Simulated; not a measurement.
Output of an unnamed-code run (abridged):

```
WARN the atoms were moved onto the symmetric positions of the space group found under crystal.symmetry.tolerance 1.0e-5 (fractional …
WARN dft: RAYON_NUM_THREADS=1 ignored (pool sized by the plan → 1); use --threads N
Pseudopotentials: kind: paw
Pseudopotential: Cr, paw, valence charge 14
Pseudopotential: O, paw, valence charge 6
Crystal: 6 atoms, lattice volume = 57.194 Å³
Basis set: ecut = 420.4159175005146 eV, 1145 PW (Γ), exchange–correlation on 60×60×40 points (8 copies of the dense FFT grid, shifted against one another)
Bands: 35, of which v1, the nominal top of the filled ones, is band 26 counted from 1 (25 counted from 0)
Symmetry: 16 space group operations
Space group: P42/mnm (ITA 136), of the structure as read, at distance tolerance 3.9e-5 Å
Magnetic group: BNS 136.495 (UNI 1155), of the structure as read, at distance tolerance 3.9e-5 Å
k-points: 50 of 324
Initial density: superposition of atomic densities (chi_scale 0.1, normalization cell, long waves kept (reshape's long-wave potential 0.00 eV rms))
Starting moments: Σ|m| = 6 μB on 2 of 6 sites
Initial wavefunctions: pseudopotential atomic-orbital guess
Eigensolver: davidson
Functional: x = pbe(κ = 0.804, μ = 0.2195149727645171), c = pbe(β = 0.06672455060314922)
SCF iter   1: F=—  HF=-9019.154857 eV  |F-HF|=—  |Δ(HF+E_count)|=         —  Δρ=6.95e-2 (↑5.00e-2 ↓6.95e-2)  dr2=5.12e0  dr2_m=6.80e-1  M=4.000 μB ∫|m|=5.800 μB  β_m=0.30  ethr=3.10e-3  ⟨swp⟩=4.6  Hψ=11023  notcnv=0
all-band conjugate gradients solve this SCF's bands
preconditioner: auto → Kerker (q_TF=auto, 2.685 Å⁻¹)
spin=Collinear: Kerker preconditioning applied to the charge; magnetization (m = ρ↑ − ρ↓) channel mixes plain (no charge-response kernel on spin).
SCF iter   2: F=—  HF=-9019.598390 eV  |F-HF|=—  |Δ(HF+E_count)|=   4.44e-1  Δρ=3.83e-2 (↑3.46e-2 ↓3.83e-2)  dr2=6.54e-1  dr2_m=4.63e-1  M=4.000 μB ∫|m|=6.108 μB  β_m=1.00  ethr=3.10e-3  ⟨swp⟩=2.8  Hψ=7015  notcnv=0  defer=103
SCF iter   3: F=—  HF=-9020.158509 eV  |F-HF|=—  |Δ(HF+E_count)|=   5.60e-1  Δρ=1.59e-2 (↑1.59e-2 ↓1.37e-2)  dr2=1.96e-1  dr2_m=1.45e-2  M=4.000 μB ∫|m|=6.274 μB  β_m=1.00  ethr=1.26e-3  ⟨swp⟩=2.4  Hψ=5478  notcnv=0  defer=103
   [... lines left out ...]
SCF iter  23: F=—  HF=-9020.703308 eV  |F-HF|=—  |Δ(HF+E_count)|=   1.17e-6  S|Δr|=    0.00e0  Δρ=1.24e-4 (↑1.24e-4 ↓1.13e-5)  dr2=7.84e-6  dr2_m=1.87e-6  M=4.000 μB ∫|m|=6.087 μB  β_m=0.75  ethr=2.98e-9  ⟨swp⟩=2.1  Hψ=6049  notcnv=0  defer=49
SCF iter  24: F=—  HF=-9020.703310 eV  |F-HF|=—  |Δ(HF+E_count)|=   1.91e-6  S|Δr|=    0.00e0  Δρ=7.48e-5 (↑7.48e-5 ↓2.79e-6)  dr2=2.55e-6  dr2_m=7.42e-7  M=4.000 μB ∫|m|=6.086 μB  β_m=0.87  ethr=2.98e-9  ⟨swp⟩=2.1  Hψ=4888  notcnv=0  defer=49
SCF iter  25: F=—  HF=-9020.703311 eV  |F-HF|=—  |Δ(HF+E_count)|=   1.13e-6  S|Δr|=    0.00e0  Δρ=2.52e-5 (↑2.52e-5 ↓2.38e-6)  dr2=3.65e-7  dr2_m=7.50e-8  M=4.000 μB ∫|m|=6.085 μB  β_m=0.94  ethr=2.98e-9  ⟨swp⟩=2.4  Hψ=5578  notcnv=0  defer=49
SCF iter  26: F=-9020.703311 eV  HF=-9020.703312 eV  |F-HF|=2.31e-8  |Δ(HF+E_count)|=   8.57e-8  S|Δr|=    0.00e0  Δρ=6.28e-6 (↑6.28e-6 ↓8.42e-7)  dr2=2.68e-8  dr2_m=4.36e-9  M=4.000 μB ∫|m|=6.085 μB  ethr=1.92e-10  ⟨swp⟩=7.0  Hψ=13381  notcnv=0
SCF 1 converged in 26 iterations: F = -9020.703311 eV  dr2 = 2.68e-8
the last iteration of the SCF fills more bands at one k-point than at another: 27 at σ=↑ k=2 and 29 at σ=↑ k=1 …
Stability not checked (fill_not_monotonic)
SCF converged after 26 iterations
Magnetization: 4.0000 μB (28.0000 up, 24.0000 down)
Absolute magnetization: 6.0847 μB (∫|ρ↑−ρ↓|, with the PAW one-centre terms)
Spin contamination: 0.5357 ħ² per cell (⟨S²⟩ above its minimum at these occupations)
Per-site moments (μB) at R_I (Å): [(2.0128431467632595, 0.7811872076068687), (2.0128431467632573, 0.7811872076068684), (-0.23410480162560823, 0.7811872076068684), (-0.2341048016256082, 0.7811872076068684), (-0.23410480162560818, 0.7811872076068687), [...]
Free energy (F): -9020.703311 eV
Harris-Foulkes:  -9020.703312 eV  (|F-HF|=2.31e-8)
Internal energy: -9020.706119 eV  (E = F + TS)
E sigma→0 (E₀):  -9020.704247 eV
Entropy (-TS):   0.002808 eV (0.468 meV/atom)
Fermi energy:    10.273388 eV
Step filling:    the computed levels leave a gap of 0.0200 eV = 0.1 smearing widths
--- Per-component energies (eV) ---
  E_band       = -511.256819
  E_kinetic    = 1269.542094
  E_local      = -4261.087820  (includes V_loc(G=0)·N_el)
  E_nonlocal   = 295.204072
  E_hartree    = 1775.796600
  E_xc         = -515.766910
  E_vxc        = -657.192727  (∫ρ·V_xc dr)
  E_hubbard    = 5.646290  (on-site DFT+U / exact-exchange correction)
  E_vhub       = -4.718378  (the Hubbard potential's part of the band-sum identity)
  E_paw        = -3084.451115  (= ΣΔE_a)
  E_vpaw       = -704.612038  (= ΣTr[D̂ρ^β])
  E_aug_tail   = 0.005419  (compensation charges beyond the density's cutoff)
   [... lines left out ...]
        8.473401       0.000000       0.000000
        0.000000       8.473401       0.000000
        0.000000       0.000000      11.411785
  P = ⅓ Tr σ = 9.4529 GPa (94.529 kbar)
  The stress holds the Pulay correction. Without it, at fixed plane waves, as pw.x and ABINIT print it: P = 8.9305 GPa
--- Band table (eV; the first three rows and the last of 100) ---
  k-point 0 ↑: bands = ["-62.9573", "-62.9528", "-34.3367", "-34.3367", "-34.2491", "-34.2491", "-34.1314", "-34.1160", "-8.9005", "-7.1349", "-6.7103", "-6.7103", "2.5986", "3.5656", "3.9657", "5.4133", "5.4133", "7.0206", "7.0206", "7.3881", [...]
  k-point 1 ↑: bands = ["-62.9555", "-62.9512", "-34.3345", "-34.3345", "-34.2470", "-34.2470", "-34.1500", "-34.1354", "-8.7802", "-7.0980", "-6.7327", "-6.7327", "2.7930", "3.7110", "4.1094", "5.2231", "5.2231", "6.8213", "7.2609", "7.2609", [...]
  k-point 2 ↑: bands = ["-62.9513", "-62.9473", "-34.3290", "-34.3290", "-34.2413", "-34.2413", "-34.1964", "-34.1839", "-8.4486", "-7.0264", "-6.7903", "-6.7903", "3.3227", "4.1033", "4.5305", "4.9289", "4.9289", "5.9200", "6.5301", "7.3996", [...]
  k-point 49 ↓: bands = ["-60.3207", "-60.3207", "-31.9031", "-31.9031", "-31.6566", "-31.6566", "-31.5961", "-31.5961", "-7.4768", "-7.4768", "-7.3434", "-7.3434", "4.5079", "4.5079", "4.8054", "4.8054", "6.2481", "6.2481", "6.9948", "6.9948", [...]
Occupation matrices written to occupation_matrices
```

The structure:

```
CELL_PARAMETERS angstrom
      4.42330     0.00000     0.00000
      0.00000     4.42330     0.00000
      0.00000     0.00000     2.92321
ATOMIC_POSITIONS crystal
  Cr 0.00000 0.00000 0.50000
  Cr 0.50000 0.50000 0.00000
  O  0.19726 0.19726 0.00000
  O  0.80274 0.80274 0.00000
  O  0.30274 0.69726 0.50000
  O  0.69726 0.30274 0.50000
```
Moments meant for the start (each program seeds them in its own way; μB, in the order of the atoms Cr Cr O O O O): 3.0 3.0 0.0 0.0 0.0 0.0.

**Question.** Write an input that gives this output.

**Answer.** Other spellings and defaults could give the same log, and not every line can be read from it. The input that was run (DFT, PBE+U, plane waves, PAW files):

Unnamed-code input:
```yaml
# CrO2
crystal:
  lattice:
    - [4.423299, 0.000000, 0.000000]
    - [0.000000, 4.423299, 0.000000]
    - [0.000000, 0.000000, 2.923214]
  atoms:
    - { symbol: Cr, position_ang: [0.000000, 0.000000, 1.461607], spin: 3.0 }
    - { symbol: Cr, position_ang: [2.211650, 2.211650, 0.000000], spin: 3.0 }
    - { symbol: O, position_ang: [0.872540, 0.872540, 0.000000] }
    - { symbol: O, position_ang: [3.550759, 3.550759, 0.000000] }
    - { symbol: O, position_ang: [1.339110, 3.084189, 1.461607] }
    - { symbol: O, position_ang: [3.084189, 1.339110, 1.461607] }
basis:
  ecutwfc: 30.9 Ry
kpoints:
  mp_grid: { grid: [6, 6, 9] }
hamiltonian:
  xc: pbe
  pseudopotentials: { paw: { folder: ./paw }, kind: paw }
  hubbard:
    sites:
      - { species: Cr, l: d, u_eff: 3.7 }
    projectors: ortho-atomic
magnetization:
  spin_polarized: true
scf:
  occupations: { method: cold, width: 0.0147 Ry }
output:
  forces: true
  eigenvalues: true
  stress: true
```

The starting cell comes from a database of computed structures (which also holds hypothetical and non-ambient phases and stackings), without a prior relaxation at this level. Its lattice was rescaled by a random factor within 2.5 % of one. The magnetic order is the one reached from the typed start; others were not searched systematically. With U several self-consistent states can exist, and this run didn't end on the lowest: in the iterations left out above, the SCF had nearly settled at −9020.7138 eV before it moved to the higher state printed here, at −9020.7033 eV. With a pressure of about 9 GPa the cell is away from its equilibrium volume at this level. The unnamed code's pressure includes its estimate of the finite-basis (Pulay) stress. Without the estimate this run gives 8.93 GPa.

The unnamed code is an electronic-structure program.
